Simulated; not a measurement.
## HfO2: x(Zr) = 0.5, 6 atoms, P4/mmm

The reference is HfO2 in the fluorite structure (space group Fm-3m, No. 225; a = 5.098 Å).

The other end (x = 1) is ZrO₂ in the fluorite structure (space group Fm-3m, No. 225): 11.16 Å³/atom, gap 3.32 eV; this end may not be an ambient phase.

Perturbation: a fraction x = 0.5 of the Hf sites is given to Zr, ordered in a cell of 6 atoms (starting symmetry P4/mmm) and fully relaxed.

Method: DFT with PBE, PAW potentials and a 420 eV plane-wave cutoff, spin-orbit coupling left out, earlier PAW set. k-mesh 9×9×7 (Γ-centred); smearing 0.05 eV (Fermi–Dirac), for the changed cell.

| quantity | base | changed | shift |
|---|---|---|---|
| shortest interatomic distance | 2.208 Å | 2.208 Å | +0.0008 Å |
| band gap | 3.75 eV | 3.31 eV | -0.44 eV |
| gap character (in this cell's own zone, which can be folded) | – | indirect, M → Γ | – |
| electron mass | 1.2 mₑ along k, 0.74 mₑ across (at X) | 0.58 mₑ along c, 1.2 mₑ across (at Γ) | – |
| mixing energy | – | 0 meV/atom | – |
| bowing parameter b of this ordering, from Eg = [1−x] Eg[0] + x Eg[1] − b x [1−x] | – | 0.9 eV | – |
| mean first-shell distances | – | Hf–O 2.208 Å (end compound 2.208 Å), Zr–O 2.214 Å (end compound 2.215 Å) | – |

Final structure:

```
HfZrO4
1.0
    3.61119     0.00000     0.00000
    0.00000     3.61119     0.00000
    0.00000     0.00000     5.10703
Hf Zr O
1 1 4
Cartesian
  0.00000   0.00000   0.00000
  1.80560   1.80560   2.55351
  1.80560   0.00000   3.83554
  0.00000   1.80560   1.27149
  1.80560   0.00000   1.27149
  0.00000   1.80560   3.83554
```

These are small ordered cells, not random alloys; other orderings at the same x differ. Spin-orbit coupling, missing from the scalar runs, can matter with Hf. Masses are band curvatures over ±0.01 Å⁻¹ around the edge. Along k means along the line from Γ to the band edge. Whether these cells are dynamically stable was not tested. This is not the structure that HfO2 has at room temperature and ambient pressure. This is not the structure that ZrO2 has at room temperature and ambient pressure. Labels are those of the standard path for the cell's own space group.
